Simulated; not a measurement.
Step 4 of a relaxation of a melt-quenched model of amorphous Si₂₄O₅₁Sb₂. It is a model cell: composition and starting density were chosen by hand, and all elements were melted together.

```yaml
crystal:
  lattice:
    - [10.54917, 0.00000, 0.00000]
    - [0.00000, 10.54917, 0.00000]
    - [0.00000, 0.00000, 10.54917]
  atoms:
    - { symbol: Si, position: [0.86762, 0.43349, 0.79860] }
    - { symbol: Si, position: [0.72788, 0.89760, 0.82401] }
    - { symbol: Si, position: [0.04338, 0.00333, 0.59102] }
    - { symbol: Si, position: [0.68192, 0.31143, 0.44226] }
    - { symbol: Si, position: [0.42225, 0.32928, 0.80892] }
    - { symbol: Si, position: [0.48343, 0.77030, 0.75988] }
    - { symbol: Si, position: [0.12874, 0.71199, 0.37048] }
    - { symbol: Si, position: [0.08699, 0.61644, 0.85507] }
    - { symbol: Si, position: [0.90015, 0.13956, 0.80704] }
    - { symbol: Si, position: [0.67012, 0.28554, 0.16234] }
    - { symbol: Si, position: [0.89835, 0.76118, 0.00178] }
    - { symbol: Si, position: [0.06423, 0.91590, 0.19872] }
    - { symbol: Si, position: [0.93983, 0.16308, 0.10345] }
    - { symbol: Si, position: [0.73648, 0.52863, 0.03702] }
    - { symbol: Si, position: [0.46667, 0.58280, 0.96717] }
    - { symbol: Si, position: [0.22091, 0.76547, 0.63564] }
    - { symbol: Si, position: [0.25451, 0.14837, 0.42599] }
    - { symbol: Si, position: [0.73082, 0.66459, 0.65448] }
    - { symbol: Si, position: [0.44990, 0.29928, 0.59230] }
    - { symbol: Si, position: [0.17202, 0.31069, 0.20740] }
    - { symbol: Si, position: [0.23098, 0.58390, 0.12774] }
    - { symbol: Si, position: [0.40802, 0.20004, 0.04961] }
    - { symbol: Si, position: [0.34308, 0.97511, 0.19473] }
    - { symbol: Si, position: [0.58202, 0.83410, 0.28190] }
    - { symbol: O, position: [0.20873, 0.69002, 0.23690] }
    - { symbol: O, position: [0.01164, 0.08392, 0.71886] }
    - { symbol: O, position: [0.62619, 0.26129, 0.30590] }
    - { symbol: O, position: [0.35815, 0.22869, 0.90609] }
    - { symbol: O, position: [0.44108, 0.85926, 0.22866] }
    - { symbol: O, position: [0.79477, 0.41457, 0.43806] }
    - { symbol: O, position: [0.07340, 0.85751, 0.34149] }
    - { symbol: O, position: [0.57292, 0.88998, 0.80893] }
    - { symbol: O, position: [0.01840, 0.61348, 0.40653] }
    - { symbol: O, position: [0.86896, 0.28383, 0.75880] }
    - { symbol: O, position: [0.22998, 0.71702, 0.48903] }
    - { symbol: O, position: [0.65624, 0.95390, 0.33900] }
    - { symbol: O, position: [0.61386, 0.61225, 0.99977] }
    - { symbol: O, position: [0.95244, 0.13351, 0.95237] }
    - { symbol: O, position: [0.63482, 0.69820, 0.26851] }
    - { symbol: O, position: [0.20569, 0.93630, 0.13705] }
    - { symbol: O, position: [0.98177, 0.72829, 0.87657] }
    - { symbol: O, position: [0.79185, 0.19729, 0.12837] }
    - { symbol: O, position: [0.84750, 0.63052, 0.06649] }
    - { symbol: O, position: [0.37517, 0.19397, 0.51028] }
    - { symbol: O, position: [0.70885, 0.43593, 0.15662] }
    - { symbol: O, position: [0.57689, 0.67043, 0.68423] }
    - { symbol: O, position: [0.14896, 0.08131, 0.51174] }
    - { symbol: O, position: [0.01319, 0.48332, 0.82161] }
    - { symbol: O, position: [0.78187, 0.85749, 0.96454] }
    - { symbol: O, position: [0.41845, 0.70140, 0.88198] }
    - { symbol: O, position: [0.91369, 0.98161, 0.50935] }
    - { symbol: O, position: [0.52538, 0.24786, 0.72209] }
    - { symbol: O, position: [0.18117, 0.26395, 0.35386] }
    - { symbol: O, position: [0.98359, 0.04739, 0.19628] }
    - { symbol: O, position: [0.11339, 0.87523, 0.64195] }
    - { symbol: O, position: [0.17901, 0.65581, 0.73782] }
    - { symbol: O, position: [0.46893, 0.45129, 0.88778] }
    - { symbol: O, position: [0.78672, 0.79401, 0.72398] }
    - { symbol: O, position: [0.41730, 0.05001, 0.08176] }
    - { symbol: O, position: [0.55431, 0.37414, 0.50874] }
    - { symbol: O, position: [0.17605, 0.46160, 0.19976] }
    - { symbol: O, position: [0.03773, 0.27672, 0.13882] }
    - { symbol: O, position: [0.29945, 0.25758, 0.14032] }
    - { symbol: O, position: [0.55010, 0.25891, 0.06833] }
    - { symbol: O, position: [0.73060, 0.18256, 0.51310] }
    - { symbol: O, position: [0.38179, 0.57092, 0.09472] }
    - { symbol: O, position: [0.31894, 0.05092, 0.32552] }
    - { symbol: O, position: [0.78421, 0.43226, 0.92815] }
    - { symbol: O, position: [0.79366, 0.53219, 0.70487] }
    - { symbol: O, position: [0.98722, 0.82035, 0.10867] }
    - { symbol: O, position: [0.34518, 0.37959, 0.68018] }
    - { symbol: O, position: [0.76310, 0.68393, 0.50684] }
    - { symbol: O, position: [0.77541, 0.04315, 0.79250] }
    - { symbol: O, position: [0.36476, 0.81674, 0.67204] }
    - { symbol: O, position: [0.16255, 0.60142, 0.98955] }
    - { symbol: Sb, position: [0.72762, 0.99799, 0.52050] }
    - { symbol: Sb, position: [0.83064, 0.58629, 0.35768] }
```

Computed with PBE, scalar-relativistic without spin-orbit coupling (plane waves to 420 eV, PAW). Sampling: the zone centre alone; Fermi-Dirac width 0.02 eV; no spin polarisation.

**Question.** Give the forces on the atoms.

**Answer.** 
```
atom     Fx     Fy     Fz
----  -----  -----  -----
Si1    0.00  -0.01  -0.03
Si2    0.05  -0.04   0.07
Si3    0.07   0.01   0.06
Si4   -0.08  -0.05   0.04
Si5    0.03   0.05   0.03
Si6    0.01   0.00  -0.08
Si7    0.13   0.16  -0.04
Si8    0.03  -0.02   0.00
Si9    0.06   0.01  -0.01
Si10  -0.02  -0.07  -0.02
Si11  -0.08   0.06   0.05
Si12  -0.02   0.09  -0.08
Si13   0.01  -0.01  -0.01
Si14  -0.02   0.07   0.08
Si15   0.10   0.01  -0.03
Si16   0.02   0.05   0.10
Si17  -0.01   0.04   0.04
Si18   0.01   0.06  -0.04
Si19   0.00  -0.06  -0.05
Si20  -0.04  -0.02  -0.01
Si21   0.06   0.01  -0.09
Si22   0.00   0.06  -0.05
Si23   0.05  -0.02  -0.06
Si24   0.27  -0.13  -0.05
O25   -0.04  -0.01   0.01
O26    0.02   0.08   0.00
O27    0.01  -0.03  -0.02
O28   -0.02  -0.03   0.03
O29   -0.05  -0.07   0.08
O30    0.08   0.06  -0.06
O31    0.03  -0.10  -0.01
O32    0.00  -0.01   0.03
O33   -0.15  -0.09   0.03
O34    0.01  -0.01   0.00
O35    0.00  -0.07  -0.12
O36   -0.03  -0.02   0.05
O37   -0.01  -0.03  -0.06
O38   -0.06  -0.05   0.03
O39    0.12   0.05   0.11
O40   -0.05  -0.02   0.03
O41    0.04   0.01   0.01
O42    0.00   0.06   0.03
O43    0.03  -0.07   0.03
O44    0.02   0.04  -0.05
O45    0.01   0.05  -0.01
O46   -0.02  -0.01   0.00
O47    0.03  -0.01   0.03
O48   -0.03   0.04   0.00
O49   -0.01   0.03  -0.06
O50    0.00   0.02   0.03
O51    0.03   0.02  -0.04
O52    0.02   0.00   0.02
O53   -0.01   0.00  -0.01
O54   -0.05  -0.02  -0.01
O55   -0.07  -0.07  -0.02
O56    0.00  -0.03  -0.03
O57   -0.11  -0.02   0.04
O58   -0.04   0.06   0.03
O59    0.02   0.00   0.02
O60   -0.01   0.05  -0.03
O61   -0.01   0.04   0.03
O62    0.06  -0.01  -0.02
O63   -0.01   0.03   0.02
O64    0.01  -0.02   0.00
O65    0.05   0.16  -0.01
O66   -0.04   0.00   0.07
O67    0.02  -0.02   0.01
O68    0.03  -0.05   0.03
O69    0.02   0.01  -0.02
O70    0.04  -0.06   0.05
O71   -0.01   0.01   0.02
O72    0.05  -0.04  -0.15
O73   -0.01  -0.02  -0.01
O74   -0.03   0.00   0.00
O75   -0.02  -0.01   0.03
Sb76  -0.21  -0.24   0.01
Sb77  -0.26   0.15   0.01
```
(forces in eV/Å)
